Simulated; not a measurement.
Start of a relaxation of (Ba,Sr)GeO3 alloy cell Ba3SrGe4O12 (perovskite start), prepared with a machine-learned potential:

```xyz
20
Lattice="3.9550 3.9560 0.0009 -3.9534 3.9543 0.0005 0.0003 0.0014 7.8927" Properties=species:S:1:pos:R:3 pbc="T T T"
Sr     0.0214     0.0179    -0.0026
Ba     0.0290     0.0138     3.9327
Ba     0.0249     3.9863     0.0063
Ba     0.0416     3.9863     3.9412
Ge     1.9966     1.9971     1.9555
Ge     1.9983     1.9972     5.9567
Ge    -1.9499     2.0003     1.9359
Ge    -1.9473     2.0002     5.9353
O      2.0171     2.0301     0.0417
O      1.9851     1.9884     3.8895
O     -1.9680     1.9965    -0.0346
O     -1.9369     2.0083     3.9945
O     -1.9925     3.9648     1.9128
O     -1.9829     4.0705     5.9708
O      2.0122     3.9907     1.9516
O      2.0208     3.8801     5.9381
O     -0.0151     1.9698     1.9150
O     -0.0347     1.9624     5.9815
O      0.0539     5.9761     1.9436
O      0.0833     5.9721     5.9496
```

All values below come from PBE (plane waves to 420 eV, PAW). No spin–orbit coupling. Its k-point mesh 4×4×3, Fermi–Dirac width 0.01 eV.

Held fixed: nothing of the cell; free forces relaxed under 0.03 eV/Å.

What does it relax into, and how much energy is released?

The energy falls by 0.024 eV, and the end is very nearly an untilted, tetragonal perovskite. A tight symmetry search gives only P2, because of leftover shifts of about 0.01 Å, which a force threshold this loose doesn't settle.

```xyz
20
Lattice="3.9409 3.9425 0.0002 -3.9409 3.9425 0.0000 0.0002 0.0002 7.8739" Properties=species:S:1:pos:R:3 pbc="T T T"
Sr     0.0221     0.0209    -0.0013
Ba     0.0223     0.0213     3.9353
Ba     0.0220     3.9635    -0.0018
Ba     0.0221     3.9638     3.9350
Ge     1.9928     1.9925     1.9483
Ge     1.9928     1.9929     5.9287
Ge    -1.9484     1.9923     1.9418
Ge    -1.9481     1.9928     5.9221
O      1.9940     1.9937     0.0082
O      1.9916     1.9921     3.9224
O     -1.9498     1.9917    -0.0115
O     -1.9474     1.9935     3.9478
O     -1.9729     3.9585     1.9271
O     -1.9731     3.9755     5.9434
O      2.0172     3.9691     1.9285
O      2.0171     3.9525     5.9416
O      0.0165     1.9679     1.9269
O      0.0214     1.9679     5.9434
O      0.0278     5.9602     1.9291
O      0.0227     5.9598     5.9416
```
